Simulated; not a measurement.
Start from TaN in the rock salt structure (space group Fm-3m, No. 225; a = 4.4170 Å). Axes: x, y, z lie along the cube axes.

The values are results of an electronic-structure code, PBE, PAW, cutoff 420 eV, no spin-orbit coupling, not measurements.

Base values:

- Shortest interatomic distance = 4.173 bohr
- Pressure = 0.0 GPa
- Band gap = zero

The change: the symmetric strain tensor [0.0045 -0.0033 -0.0020; -0.0033 -0.0019 0.0089; -0.0020 0.0089 -0.0174]; the atoms relax in the strained cell.

Task: Predict the new energy relative to the base.

Result: The energy goes up by 8.6 meV/atom.

Task: What happens to the shortest interatomic distance?

Result: The shortest interatomic distance drops by 0.072 bohr to 4.101 bohr.

Task: How does this affect the pressure?

Result: The pressure (mean of the normal stresses, compression positive) goes from zero to 5.5 GPa.

Task: Estimate the effect on the band gap.

Result: The band gap remains zero.

Without a gap, meshes like the base's 18×18×18 leave anisotropic stresses uncertain by several tenths of a GPa, and small strain energies with them. Stability against distortions was not tested. The final runs are not spin-polarised. This is not the structure that TaN has at room temperature and ambient pressure.
